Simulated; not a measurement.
Cell and atoms of amorphous alumina (Al96O144):

```
CELL_PARAMETERS angstrom
     13.86760    -0.00096     0.05002
     -0.00096    14.06524     0.12991
      0.05002     0.12991    13.71770
ATOMIC_POSITIONS crystal
  Al 0.82529 0.22439 0.39864
  Al 0.42778 0.89462 0.51297
  Al 0.19546 0.75988 0.03445
  Al 0.35548 0.94418 0.29786
  Al 0.33632 0.73602 0.59302
  Al 0.10772 0.42235 0.04262
  Al 0.02409 0.25141 0.50159
  Al 0.61245 0.85215 0.95127
  Al 0.88256 0.33968 0.00928
  Al 0.66924 0.55285 0.48117
  Al 0.83208 0.86458 0.23571
  Al 0.63292 0.87102 0.56842
  Al 0.34776 0.91634 0.08823
  Al 0.01864 0.83585 0.79139
  Al 0.04538 0.58825 0.23397
  Al 0.48427 0.33512 0.65651
  Al 0.67934 0.34941 0.54469
  Al 0.01464 0.86406 0.37695
  Al 0.51069 0.06843 0.36115
  Al 0.79804 0.90314 0.84012
  Al 0.27077 0.32082 0.59594
  Al 0.00310 0.39069 0.30798
  Al 0.86519 0.10666 0.92832
  Al 0.34781 0.72596 0.38423
  Al 0.49066 0.56956 0.63102
  Al 0.82229 0.78500 0.43858
  Al 0.22693 0.04754 0.63006
  Al 0.99729 0.28318 0.86263
  Al 0.39525 0.63535 0.95366
  Al 0.50516 0.81032 0.14622
  Al 0.86572 0.58941 0.10568
  Al 0.28327 0.54381 0.50920
  Al 0.34859 0.09305 0.16877
  Al 0.87564 0.26355 0.21326
  Al 0.33397 0.27149 0.81432
  Al 0.05177 0.05058 0.57874
  Al 0.11096 0.66124 0.46103
  Al 0.43374 0.09579 0.95560
  Al 0.72827 0.76547 0.10287
  Al 0.40110 0.05784 0.77440
  Al 0.52064 0.28286 0.05306
  Al 0.86626 0.04647 0.71483
  Al 0.77849 0.35875 0.77577
  Al 0.60941 0.29655 0.35296
  Al 0.66968 0.06367 0.95697
  Al 0.63381 0.57377 0.80297
  Al 0.96270 0.63400 0.79362
  Al 0.53051 0.61908 0.26166
  Al 0.78457 0.44418 0.30361
  Al 0.69362 0.20299 0.66531
  Al 0.20647 0.90032 0.46952
  Al 0.90758 0.05136 0.33560
  Al 0.29037 0.43702 0.90741
  Al 0.14139 0.41406 0.43710
  Al 0.11772 0.23503 0.72518
  Al 0.18535 0.76419 0.28162
  Al 0.84790 0.53329 0.64024
  Al 0.89752 0.56871 0.43226
  Al 0.07110 0.05696 0.82737
  Al 0.56740 0.24223 0.84485
  Al 0.32436 0.28893 0.06693
  Al 0.88032 0.50192 0.88890
  Al 0.30540 0.86360 0.72294
  Al 0.66360 0.41697 0.93400
  Al 0.33541 0.65649 0.16152
  Al 0.31869 0.49969 0.70906
  Al 0.75662 0.68332 0.90556
  Al 0.04797 0.00785 0.06574
  Al 0.91110 0.89077 0.01197
  Al 0.73777 0.64010 0.28347
  Al 0.82127 0.07315 0.12951
  Al 0.17989 0.90088 0.91427
  Al 0.20592 0.13584 0.43240
  Al 0.25927 0.25779 0.27965
  Al 0.15636 0.67153 0.71001
  Al 0.03799 0.18147 0.23006
  Al 0.86934 0.89127 0.59784
  Al 0.63975 0.88581 0.34309
  Al 0.42193 0.85839 0.89784
  Al 0.61180 0.58467 0.05748
  Al 0.51440 0.75469 0.75780
  Al 0.97737 0.71588 0.59436
  Al 0.41338 0.23393 0.45801
  Al 0.41242 0.42654 0.34018
  Al 0.71404 0.04195 0.47903
  Al 0.66322 0.16278 0.21679
  Al 0.11601 0.46829 0.81446
  Al 0.21911 0.44677 0.20254
  Al 0.72161 0.70096 0.65051
  Al 0.69046 0.36556 0.14499
  Al 0.54138 0.70594 0.44542
  Al 0.14256 0.99613 0.27340
  Al 0.89027 0.25945 0.64359
  Al 0.43100 0.48502 0.12993
  Al 0.02621 0.78641 0.17661
  Al 0.53231 0.07812 0.58523
  O  0.61788 0.26117 0.13329
  O  0.14153 0.41828 0.30566
  O  0.35691 0.14877 0.85359
  O  0.76614 0.12445 0.01415
  O  0.10431 0.66620 0.32084
  O  0.27267 0.12416 0.54331
  O  0.61332 0.44529 0.51046
  O  0.88917 0.49651 0.02177
  O  0.81651 0.67143 0.38735
  O  0.69924 0.05790 0.17205
  O  0.43006 0.20024 0.03611
  O  0.15002 0.19153 0.30564
  O  0.68298 0.25019 0.78824
  O  0.74096 0.93721 0.54570
  O  0.29974 0.39891 0.78567
  O  0.87029 0.35188 0.31605
  O  0.76911 0.32774 0.63761
  O  0.91212 0.63783 0.67723
  O  0.90734 0.49536 0.53917
  O  0.43171 0.76700 0.49705
  O  0.52830 0.94870 0.57405
  O  0.54832 0.84574 0.84153
  O  0.19328 0.55473 0.74800
  O  0.73483 0.58662 0.59477
  O  0.48335 0.12969 0.47563
  O  0.94452 0.17484 0.32693
  O  0.44397 0.85200 0.02673
  O  0.11491 0.01483 0.95377
  O  0.81419 0.15345 0.67698
  O  0.00175 0.52089 0.83372
  O  0.24411 0.75751 0.68912
  O  0.81306 0.09036 0.41842
  O  0.27103 0.44854 0.60162
  O  0.48933 0.10417 0.69804
  O  0.63002 0.62638 0.36543
  O  0.43100 0.36712 0.09309
  O  0.48255 0.56466 0.03770
  O  0.76776 0.87067 0.35286
  O  0.46005 0.67534 0.35363
  O  0.36401 0.49793 0.42681
  O  0.64810 0.45012 0.81016
  O  0.87162 0.63368 0.88200
  O  0.08056 0.18499 0.84272
  O  0.80135 0.76970 0.57271
  O  0.41747 0.80412 0.68608
  O  0.12160 0.78941 0.93712
  O  0.96563 0.82400 0.66795
  O  0.10481 0.50657 0.14592
  O  0.08080 0.13846 0.48761
  O  0.92129 0.02060 0.02000
  O  0.80242 0.54180 0.21558
  O  0.46466 0.28655 0.77757
  O  0.31070 0.99365 0.70907
  O  0.89734 0.30160 0.76945
  O  0.14388 0.73286 0.15023
  O  0.11446 0.86950 0.26016
  O  0.05901 0.71283 0.78562
  O  0.89320 0.24388 0.50972
  O  0.27053 0.67705 0.48332
  O  0.48455 0.32590 0.38534
  O  0.56449 0.13351 0.91653
  O  0.45601 0.45695 0.67287
  O  0.53612 0.62522 0.73890
  O  0.58612 0.84389 0.23995
  O  0.94449 0.81383 0.27658
  O  0.73170 0.81151 0.90293
  O  0.37300 0.03627 0.05721
  O  0.61283 0.81197 0.45267
  O  0.26467 0.00024 0.21228
  O  0.31308 0.53030 0.15569
  O  0.11610 0.80890 0.44157
  O  0.62130 0.96094 0.00082
  O  0.96628 0.65934 0.15449
  O  0.01877 0.99106 0.35826
  O  0.10359 0.92945 0.79962
  O  0.28782 0.68906 0.27351
  O  0.15803 0.53405 0.47000
  O  0.43167 0.06155 0.25917
  O  0.14563 0.96582 0.56815
  O  0.21267 0.36380 0.10085
  O  0.10060 0.67530 0.59650
  O  0.97691 0.66620 0.47324
  O  0.08809 0.35097 0.78533
  O  0.93556 0.01211 0.60896
  O  0.67033 0.38802 0.27110
  O  0.29504 0.86853 0.85265
  O  0.56080 0.61981 0.53713
  O  0.86606 0.99135 0.22862
  O  0.90593 0.22740 0.94255
  O  0.59338 0.28140 0.61692
  O  0.01059 0.36091 0.98010
  O  0.08129 0.06644 0.17494
  O  0.31609 0.20445 0.38114
  O  0.60969 0.77028 0.05516
  O  0.92234 0.85817 0.47408
  O  0.77208 0.50596 0.40945
  O  0.62361 0.00508 0.39059
  O  0.62076 0.78216 0.65999
  O  0.01456 0.88039 0.08577
  O  0.91715 0.86083 0.88380
  O  0.02735 0.35677 0.43113
  O  0.57908 0.32290 0.94476
  O  0.81284 0.33554 0.11891
  O  0.24618 0.24976 0.70609
  O  0.76598 0.21592 0.27119
  O  0.28478 0.84118 0.36193
  O  0.30932 0.31493 0.94055
  O  0.20998 0.00981 0.38846
  O  0.18964 0.31249 0.49930
  O  0.82992 0.47939 0.75881
  O  0.81347 0.92845 0.71683
  O  0.39526 0.29369 0.57050
  O  0.57911 0.17863 0.31206
  O  0.78054 0.66723 0.04128
  O  0.76660 0.02292 0.87058
  O  0.36356 0.60731 0.62762
  O  0.30324 0.68609 0.03750
  O  0.23884 0.88086 0.03829
  O  0.45865 0.68939 0.17012
  O  0.91514 0.16298 0.14620
  O  0.43500 0.98943 0.87792
  O  0.65218 0.45557 0.05875
  O  0.72189 0.66378 0.77532
  O  0.16859 0.46742 0.93500
  O  0.70610 0.28039 0.44067
  O  0.97081 0.51859 0.32029
  O  0.02336 0.25065 0.63345
  O  0.76597 0.74801 0.22118
  O  0.00777 0.30791 0.20559
  O  0.11799 0.09414 0.69284
  O  0.31544 0.37379 0.27008
  O  0.35764 0.53809 0.89022
  O  0.93965 0.06375 0.81983
  O  0.48158 0.49701 0.24961
  O  0.63329 0.61581 0.18058
  O  0.29630 0.20706 0.16651
  O  0.65027 0.60171 0.93068
  O  0.43507 0.95544 0.40067
  O  0.79257 0.38823 0.91540
  O  0.39670 0.87095 0.19896
  O  0.65763 0.10975 0.57662
  O  0.81562 0.86160 0.09273
  O  0.30582 0.87687 0.55620
  O  0.43032 0.72550 0.87230
```

Methods: PBE, scalar-relativistic without spin-orbit coupling; r2SCAN, scalar-relativistic without spin-orbit coupling. Neutral PBE cell, which sets geometry, pressure and energy: sampling: a 2×2×2 Γ-centred mesh; Fermi-Dirac width 0.02 eV; no spin polarisation.

It comes from a melt-quench run on a machine-learned potential (CHGNet), relaxed afterwards by DFT. O atoms were pushed apart under 1.9 Å during the dynamics, to hinder bonds among them. The hot cell started wider than the set density and was brought back towards it in steps. It is the lowest in DFT energy of 8 quenches. It is a model cell: composition and starting density were chosen by hand, and all elements were melted together. No dispersion term was used. Its density started from a set value of 2.99 and ended at 3.04 g/cm³. The simulated quench (nominally 380 K/ps over its main leg) is rapid and tends to freeze in more defects than a deposited or slowly cooled glass has. Values belong to this one cell and scatter from quench to quench. Volume and shape were free in the relaxation.

Problem. Give the pressure, the energy against reference phases and the spacing of the highest filled and lowest empty levels.

Solution. 
```yaml
Pressure on a 2×2×2 Γ-centred mesh: -0.01 GPa
Largest force and stress component on that mesh (the relaxation ran on the zone centre alone): 0.02 eV/Å and 0.0 GPa
Energy relative to corundum (lowest mix at this level among the phases computed, not always the ambient ones): 0.167 eV/atom
Level gap on a 2×2×2 Γ-centred mesh (PBE): 2.78 eV
Level gap at the zone centre (PBE): 2.78 eV
Level gap at the zone centre (r2SCAN): 3.39 eV
Distance between the nearest levels spread over more than a fifth of the atoms or a third of the atoms of their main element (six at least) (PBE, zone centre): 4.08 eV
```

Problem. At PBE and the zone centre, how localised are the states just below and above the Fermi level (participation number: the atoms over which a state spreads)?

Solution. The highest filled state is spread over 2.0 atoms' worth, largest on O115, with weights by element (charge in smoothed Voronoi cells) O 0.95, Al 0.05. The lowest empty state is spread over 191.9 atoms' worth, largest on Al69, with weights by element (charge in smoothed Voronoi cells) O 0.59, Al 0.41.

At PBE the levels at the filled edge of the gap are localised (band-tail or defect states), and the nearest spread-out levels lie 4.1 eV apart at the zone centre.

Neighbours within Al-Al 2.66 Å, Al-O 2.32 Å, O-O 1.58 Å count as bonded. Two cations that share two anions don't count as bonded, nor two that share one unless they lie closer than Al-Al 2.59 Å.
